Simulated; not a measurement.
How far PBE and r2SCAN part for GaCuSe2, tensor shear ε_xy = −3.86 %

Base system: GaCuSe2 in the chalcopyrite structure (space group I-42d, No. 122; a = 5.672 Å, c = 11.263 Å). Axes: x, y, z lie along a, b, c of the conventional cell.

(Cell as relaxed with PBE.)

Levels (PAW): PBE (420 eV, spin-orbit coupling left out); r2SCAN (500 eV, without spin-orbit coupling).

Each level relaxes its own structure.

| base | PBE | r2SCAN |
|---|---|---|
| volume per atom | 22.64 Å³ | 21.82 Å³ |
| lattice parameter a | 567.2 pm | 560.8 pm |
| band gap | zero | 0.57 eV |

Now apply this change: tensor shear ε_xy = −3.86 % (engineering shear γ = -0.0772), atoms relaxed at fixed cell.

| quantity | PBE | r2SCAN |
|---|---|---|
| energy relative to the base (free energy F) | +17 meV/atom | +18 meV/atom |
| pressure (mean of the normal stresses, compression positive) | 0.1 GPa | 0.1 GPa |
| shortest interatomic distance | 241.4 pm | 239.5 pm |

PBE's energy relative to the base lies 1.4 meV/atom below r2SCAN's; PBE's shortest interatomic distance lies 1.9 pm above r2SCAN's (0.8 %); the two agree on the pressure. Neither level is exact; r2SCAN is the comparison here, not a measurement.

The cells carry an imposed strain or load. No phonon test of stability was made. All final runs are without spin polarisation. A zero or small gap of GaCuSe2 can be the functional's error rather than a property of the material.
